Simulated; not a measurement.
Start of a relaxation of tetragonal WSi2 (1 1 0) on zinc-blende BN (1 1 1) (film strained to the substrate, started from cuts of the bulks and a machine-learned relaxation; slabs B21N21 and Si8W4, which can lie off the formulas), prepared with a machine-learned potential:

```
CELL_PARAMETERS angstrom
      4.43950     0.00000     0.02666
     -2.21975     3.84472    -0.01691
     -1.32243     0.82953    24.39939
ATOMIC_POSITIONS crystal
  B  0.03028 0.70497 0.09348
  B  0.69685 0.03834 0.09323
  B  0.36379 0.37170 0.09321
  B  0.04313 0.02052 0.17947
  B  0.70965 0.35360 0.17945
  B  0.37655 0.68699 0.17948
  B  0.05631 0.33647 0.26510
  B  0.72293 0.66977 0.26510
  B  0.38961 0.00307 0.26510
  B  0.07006 0.65306 0.35073
  B  0.73694 0.98618 0.35072
  B  0.40318 0.31932 0.35073
  B  0.08367 0.96879 0.43676
  B  0.75025 0.30204 0.43627
  B  0.41710 0.63578 0.43627
  B  0.09753 0.28942 0.52263
  B  0.75958 0.61404 0.52261
  B  0.43352 0.95171 0.52271
  B  0.11111 0.71261 0.60375
  B  0.87800 0.92816 0.60263
  B  0.33247 0.16821 0.60363
  N  0.01917 0.71536 0.03134
  N  0.68844 0.05459 0.03091
  N  0.35892 0.38473 0.03072
  N  0.03374 0.03383 0.11596
  N  0.70022 0.36681 0.11618
  N  0.36710 0.70015 0.11597
  N  0.04657 0.34922 0.20138
  N  0.71316 0.68260 0.20138
  N  0.37967 0.01569 0.20137
  N  0.05973 0.66545 0.28684
  N  0.72654 0.99865 0.28683
  N  0.39295 0.33184 0.28684
  N  0.07354 0.98174 0.37258
  N  0.74012 0.31503 0.37223
  N  0.40687 0.64857 0.37222
  N  0.08736 0.29938 0.45816
  N  0.75235 0.62958 0.45813
  N  0.42140 0.96446 0.45820
  N  0.09843 0.61517 0.54316
  N  0.76860 0.94880 0.54259
  N  0.43265 0.27866 0.54322
  Si 0.78529 0.27953 0.68646
  Si 0.44756 0.60495 0.64863
  Si 0.31064 0.74300 0.77785
  Si 0.97249 0.08064 0.77901
  Si 0.82088 0.22538 0.87913
  Si 0.48250 0.56354 0.87875
  Si 0.34915 0.72683 0.99240
  Si 0.01673 0.05959 0.99241
  W  0.11942 0.94259 0.68688
  W  0.64248 0.41130 0.78336
  W  0.15361 0.89688 0.87181
  W  0.68568 0.40226 0.96783
```

These are PBE (plane waves to 420 eV, PAW) values and carry that method's errors. No spin–orbit coupling; the runs are not spin-polarised. Its k-point mesh 7×7×1, Fermi–Dirac width 0.05 eV.

Held fixed: cell quantities a, b, gamma; free forces relaxed under 0.04 eV/Å.

Q: What does it relax into, and how much energy is released?

A: The energy falls by 3.277 eV, and the end has space group P1.

```
CELL_PARAMETERS angstrom
      4.43940     0.00002     0.04021
     -2.21968     3.84471    -0.02586
     -1.24495     0.81531    23.91050
ATOMIC_POSITIONS crystal
  B  0.02891 0.70056 0.08926
  B  0.69796 0.03970 0.08889
  B  0.36792 0.36978 0.08890
  B  0.04311 0.01939 0.17656
  B  0.70964 0.35217 0.17681
  B  0.37678 0.68577 0.17656
  B  0.05465 0.33475 0.26411
  B  0.72124 0.66815 0.26409
  B  0.38773 0.00124 0.26411
  B  0.06583 0.65030 0.35157
  B  0.73255 0.98360 0.35156
  B  0.39927 0.31701 0.35156
  B  0.07871 0.96739 0.43903
  B  0.74384 0.29764 0.43904
  B  0.40897 0.63252 0.43904
  B  0.08811 0.28069 0.52817
  B  0.75511 0.61566 0.52359
  B  0.42163 0.94714 0.52817
  B  0.99256 0.60731 0.61052
  B  0.77568 0.82440 0.61050
  B  0.52891 0.36063 0.61049
  N  0.02586 0.71878 0.02565
  N  0.69297 0.05462 0.02402
  N  0.36105 0.38640 0.02409
  N  0.03448 0.03287 0.11104
  N  0.70092 0.36516 0.11152
  N  0.36846 0.69895 0.11103
  N  0.04614 0.34806 0.19867
  N  0.71278 0.68142 0.19865
  N  0.37919 0.01447 0.19865
  N  0.05726 0.66356 0.28613
  N  0.72405 0.99682 0.28612
  N  0.39087 0.33036 0.28611
  N  0.06951 0.97995 0.37358
  N  0.73537 0.31176 0.37359
  N  0.40133 0.64581 0.37358
  N  0.07996 0.29462 0.46164
  N  0.74673 0.62848 0.45986
  N  0.41344 0.96111 0.46164
  N  0.08845 0.61077 0.54883
  N  0.75861 0.94063 0.54881
  N  0.42841 0.28070 0.54839
  Si 0.80499 0.26058 0.67705
  Si 0.45097 0.61467 0.67701
  Si 0.31724 0.76033 0.77748
  Si 0.98443 0.09314 0.77754
  Si 0.82531 0.23572 0.87242
  Si 0.49107 0.56993 0.87244
  Si 0.35283 0.72800 0.98674
  Si 0.02236 0.05882 0.98675
  W  0.16054 0.96726 0.68575
  W  0.65235 0.42723 0.78066
  W  0.16084 0.90210 0.88340
  W  0.69858 0.41269 0.96248
```
